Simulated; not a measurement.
PBE-D3(BJ) against r2SCAN+rVV10: PtSe2

Base system: PtSe₂ in the CdI2 type structure (space group P-3m1, No. 164; a = 3.7724 Å, c = 4.8183 Å; layered).

(Cell as relaxed with PBE-D3(BJ).)

Levels (PAW): PBE-D3(BJ) (420 eV, without spin-orbit coupling); r2SCAN+rVV10 (500 eV, no spin-orbit coupling).

Each level relaxes its own structure.

```tsv
quantity	PBE-D3(BJ)	r2SCAN+rVV10
volume per atom	19.79 Å³	(withheld)
lattice parameter a	3.772 Å	(withheld)
lattice parameter c	4.818 Å	(withheld)
band gap	zero	(withheld)
```

**Question.** Predict the r2SCAN+rVV10 column.

**Answer.** 
- volume per atom, r2SCAN+rVV10: 21.12 Å³
- lattice parameter a, r2SCAN+rVV10: 3.731 Å
- lattice parameter c, r2SCAN+rVV10: 5.256 Å
- band gap, r2SCAN+rVV10: zero

PBE-D3(BJ)'s volume per atom lies 1.324 Å³ below r2SCAN+rVV10's (6.3 %); PBE-D3(BJ)'s lattice parameter a lies 0.0417 Å above r2SCAN+rVV10's (1.1 %); PBE-D3(BJ)'s lattice parameter c lies 0.438 Å below r2SCAN+rVV10's (8.3 %); the two agree on the band gap. Most of the difference in c lies in the soft spacing between the layers, which PBE-D3(BJ) makes much smaller; the Pt-Se bonds hardly change. Neither level is exact; r2SCAN+rVV10 is the comparison here, not a measurement.

Spin-orbit coupling, missing from the scalar runs, can matter with Pt. Stability against distortions was not tested. All final runs are without spin polarisation. The zero gap is expected: bulk PtSe2 is a semimetal, and its filled and empty bands overlap at both levels.
